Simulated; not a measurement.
The boundary is one mirror-built cell; no search for the lowest one was made.

System: mirror twin boundary on (112) in Mg (P6_3/mmc), in-plane lattice of the filed cell; relaxed on a coarser mesh with the in-plane cell held.

Contact (Sharvin) terms of both leads are taken out of the resistance.

Values are means of three energies within 0.05 eV of the Fermi level, on a potential converged at a Fermi-Dirac width of 0.05 eV. Resistances leave out the leads' Sharvin resistance. Spin-orbit coupling is left out.

Question: Give the specific resistance of the junction and the share of channels that pass that PBE yields.

Answer: AR = 0.28 × 10⁻¹⁵ Ω m²; 82 % of the channels of the narrower lead pass.
